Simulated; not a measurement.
Start from SrCl$_{2}$ in the fluorite structure (space group Fm-3m, No. 225; a = 7.0410 Å). Axes: x, y, z lie along the cube axes.

Method: PBE, PAW, 420 eV (scalar-relativistic without spin-orbit coupling).

For the base:

* **Shortest interatomic distance**: 3.049 Å
* **Band gap**: 5.24 eV
* **Smallest direct gap**: 5.52 eV
* **Electron mass**: 0.38 mₑ (at Γ)

It is then changed as follows: the cell is compressed by 2.00 % along z with no lateral relaxation; the atoms relax in the strained cell.

**Question.** What happens to the shortest interatomic distance, band gap, smallest direct gap and electron mass?

**Answer.** The shortest interatomic distance decreases by 0.020 Å (3.049 Å → 3.029 Å); the band gap falls by 0.02 eV to 5.22 eV; the smallest direct gap decreases by 0.09 eV to 5.43 eV; the electron mass becomes 0.43 mₑ along z, 0.37 mₑ across (at Γ) (base: 0.38 mₑ (at Γ)).

Masses are band curvatures over ±0.01 Å⁻¹ around the edge. Stability against distortions was not tested.
